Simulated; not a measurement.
Input and output of a self-consistent single point for LuNi4Sn (F-43m, 6 atoms in the cell) (unnamed code).

Method of the run: PBEsol, PAW files made with PBE (plane waves; the unnamed code).

```yaml
crystal:
  lattice:
    - [0.00000, 3.48219, 3.48219]
    - [3.48219, 0.00000, 3.48219]
    - [3.48219, 3.48219, 0.00000]
  atoms:
    - { symbol: Lu, position: [0.00000, 0.00000, 0.00000] }
    - { symbol: Ni, position: [0.62479, 0.62479, 0.62479] }
    - { symbol: Ni, position: [0.12563, 0.62479, 0.62479] }
    - { symbol: Ni, position: [0.62479, 0.62479, 0.12563] }
    - { symbol: Ni, position: [0.62479, 0.12563, 0.62479] }
    - { symbol: Sn, position: [0.25000, 0.25000, 0.25000] }
```

Reference input (self-consistent single point, DFT, LDA (PW92), plane waves, PAW files made with PBE): kpoints.mp_grid.grid = 6 6 6; hamiltonian.xc = lda; hamiltonian.pseudopotentials = {kind: paw} (the program's default PAW files); scf.occupations.method = gaussian; scf.occupations.width = 0.136 eV. This run's input differs from it in these lines:

Unnamed-code input:
```diff
@@ -15,3 +15,3 @@
 hamiltonian:
-  xc: lda
+  xc: pbesol
   pseudopotentials: { paw: { folder: ./paw }, kind: paw }
```

Log, with long lists cut:

```
SCF iter   1: F=—  HF=-43786.527161 eV  |F-HF|=—  |Δ(HF+E_count)|=         —  Δρ=6.52e-2  dr2=5.57e0  ethr=3.10e-3  ⟨swp⟩=5.2  Hψ=4629  notcnv=0
all-band conjugate gradients solve this SCF's bands
preconditioner: auto → Kerker (q_TF=auto, 2.855 Å⁻¹)
SCF iter   2: F=—  HF=-43785.357826 eV  |F-HF|=—  |Δ(HF+E_count)|=    1.17e0  Δρ=3.26e-2  dr2=2.30e0  ethr=3.10e-3  ⟨swp⟩=3.0  Hψ=1904  notcnv=0  defer=73
   [... lines left out ...]
SCF iter   9: F=—  HF=-43784.431296 eV  |F-HF|=—  |Δ(HF+E_count)|=   4.02e-5  Δρ=1.08e-4  dr2=9.82e-6  ethr=1.04e-8  ⟨swp⟩=2.6  Hψ=1875  notcnv=0  defer=71
SCF iter  10: F=—  HF=-43784.431296 eV  |F-HF|=—  |Δ(HF+E_count)|=   9.28e-7  Δρ=3.91e-5  dr2=1.97e-6  ethr=8.85e-9  ⟨swp⟩=2.0  Hψ=1162  notcnv=0  defer=71
SCF iter  11: F=—  HF=-43784.431295 eV  |F-HF|=—  |Δ(HF+E_count)|=   3.53e-7  Δρ=6.66e-6  dr2=7.22e-8  ethr=9.01e-11  ⟨swp⟩=14.3  Hψ=8270  notcnv=0
SCF iter  12: F=-43784.431295 eV  HF=-43784.431295 eV  |F-HF|=9.27e-9  |Δ(HF+E_count)|=   3.95e-8  Δρ=3.38e-6  dr2=1.36e-8  ethr=6.50e-11  ⟨swp⟩=5.8  Hψ=4564  notcnv=0
SCF 1 converged in 12 iterations: F = -43784.431295 eV  dr2 = 1.36e-8
Free energy (F): -43784.431295 eV
Internal energy: -43784.380741 eV  (E = F + TS)
E sigma→0 (E₀):  -43784.406018 eV
Entropy (-TS):   -0.050554 eV (-8.426 meV/atom)
Fermi energy:    17.675849 eV
--- Forces (eV/Å), atoms counted from 1 ---
  atom   1  Lu     0.00000000    -0.00000000     0.00000000
  atom   2  Ni    -0.00666033    -0.00666033    -0.00666033
  atom   3  Ni    -0.00666033     0.00666033     0.00666033
  atom   4  Ni     0.00666033     0.00666033    -0.00666033
  atom   5  Ni     0.00666033    -0.00666033     0.00666033
  atom   6  Sn     0.00000000    -0.00000000     0.00000000
--- Stress (GPa, compression-positive) ---
       -4.362176       0.000000      -0.000000
        0.000000      -4.362176      -0.000000
        0.000000      -0.000000      -4.362176
  P = ⅓ Tr σ = -4.3622 GPa (-43.622 kbar)
  The stress holds the Pulay correction. Without it, at fixed plane waves, as pw.x and ABINIT print it: P = -4.4252 GPa
```

The run converged in 12 iterations. Against the reference run the pressure goes from -9.66 to -4.36 GPa and the largest force goes from 0.003 to 0.012 eV/Å.

The starting cell comes from a database of computed structures (which also holds hypothetical and non-ambient phases and stackings), without a prior relaxation at this level. Its lattice was rescaled by a random factor within 2.5 % of one. Spin polarisation is off. With a pressure of about -4 GPa the cell is away from its equilibrium volume at this level. The unnamed code's pressure includes its estimate of the finite-basis (Pulay) stress.
